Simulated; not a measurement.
Starting structure for the (110) surface of bcc Ta, one row in 3 of the top plane missing (bottom of the slab: a bare face, its two planes held).

```yaml
crystal:
  lattice:
    - [2.87436, 0.00000, 0.00000]
    - [-2.87436, 8.12993, 0.00000]
    - [0.00000, 0.00000, 28.00000]
  atoms:
    - { symbol: Ta, position: [0.50000, 0.16667, 0.29045] }
    - { symbol: Ta, position: [0.50000, 0.50000, 0.29045] }
    - { symbol: Ta, position: [0.50000, 0.83333, 0.29045] }
    - { symbol: Ta, position: [0.00000, 0.33333, 0.37427] }
    - { symbol: Ta, position: [0.00000, 0.66667, 0.37427] }
    - { symbol: Ta, position: [0.00000, 0.00000, 0.37427] }
    - { symbol: Ta, position: [0.50000, 0.50000, 0.45809] }
    - { symbol: Ta, position: [0.50000, 0.83333, 0.45809] }
    - { symbol: Ta, position: [0.50000, 0.16667, 0.45809] }
    - { symbol: Ta, position: [0.00000, 0.66667, 0.54191] }
    - { symbol: Ta, position: [0.00000, 0.00000, 0.54191] }
    - { symbol: Ta, position: [0.00000, 0.33333, 0.54191] }
    - { symbol: Ta, position: [0.50000, 0.83333, 0.62573] }
    - { symbol: Ta, position: [0.50000, 0.16667, 0.62573] }
    - { symbol: Ta, position: [0.50000, 0.50000, 0.62573] }
    - { symbol: Ta, position: [0.00000, 0.33333, 0.70955] }
    - { symbol: Ta, position: [0.00000, 0.66667, 0.70955] }
```

These are PBE (plane waves to 420 eV, PAW) values and carry that method's errors.

Set-up: 17 atoms, 11.7 Å thick at the start; mesh 14x5x1; 0.1 eV smearing; dipole correction on; 6 atoms held, the rest relaxed; start symmetry kept, larger cells not searched; no spin, no spin-orbit, no U. Held atoms (counted from 1): 1, 2, 3, 4, 5, 6.

Question: Which atoms move most when this structure relaxes, how far, and what energy is gained?

Answer: the energy falls by 0.41 eV. It is one candidate, not shown to be the stable structure of the face. Moves over a fifth of the largest (Å, atoms counted from 1):

| atom | Δx | Δy | Δz |
|---|---|---|---|
| Ta16 | 0.13 | 0.12 | -0.21 |
| Ta17 | -0.13 | -0.12 | -0.21 |
| Ta15 | 0.00 | 0.00 | -0.11 |
| Ta13 | 0.09 | 0.01 | 0.04 |
| Ta14 | -0.09 | -0.01 | 0.04 |

Path of the relaxation:

| step | E − E_final (eV) | largest force component (eV/Å) |
|---|---|---|
| 1 | 0.414 | 1.056 |
| 2 | 0.118 | 1.392 |
| 3 | 0.017 | 0.243 |
| 4 | 0.003 | 0.126 |
| 5 | 0.000 | 0.032 |
| 6 | 0.000 | 0.007 |
